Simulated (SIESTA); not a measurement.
# A short convergence ladder for Y (P6_3/mmc, 2 atoms in the cell)

```xyz
2
Lattice="1.8195 -3.1515 0.0000 1.8195 3.1515 0.0000 0.0000 0.0000 5.7128" Properties=species:S:1:pos:R:3 pbc="T T T"
Y      1.8195     1.0505     1.4282
Y      1.8195    -1.0505     4.2846
```

Base method: SIESTA with GGA PBE, numerical atomic orbitals TZP, PseudoDojo PBE standard norm-conserving potentials (rewritten from UPF to PSML).

Base settings: XC.functional = GGA; XC.authors = PBE; potentials = PseudoDojo PBE standard; PAO.BasisSize = TZP; PAO.EnergyShift = 0.01 Ry; MeshCutoff = 300 Ry; kgrid.MonkhorstPack = 6 6 3; OccupationFunction = MP; OccupationMPOrder = 0; ElectronicTemperature = 1160.45 K.

Core times come from one kind of shared machine, to one figure; runs under 30 s give none.

**The size of a vacancy's supercell**

On Y (P6_3/mmc, 2 atoms in the cell), and larger cells.

Steps: 1 x 1 x 1 supercell, one Y atom taken out, nothing relaxed; 2 x 1 x 1 supercell, one Y atom taken out, nothing relaxed; and so on, with the mesh thinned in proportion, save at 16 atoms: there c doubles but its k-points only go from 3 to 2, so the mesh is denser along c and part of that step's change may come from it.

Only quantities that move along the ladder and can be compared are tabulated.

```csv
atoms,unrelaxed vacancy energy (eV),core time / last (rough)
2,1.616,–
4,2.140,0.3
8,2.462,0.4
16,2.197,1
```

Smallest size that holds the unrelaxed vacancy energy within 0.1 eV: not settled: the last two steps still differ by 0.26 eV, over half the tolerance, so the ladder does not show it.

On the base run: the starting cell has typed, rounded lattice constants, without a prior relaxation at this level. Its lattice was rescaled by up to half a per cent. Values carry the incompleteness of an atom-centred basis. Without a gap this mesh is coarse (it stands for a supercell whose shortest vector is 17 Å).
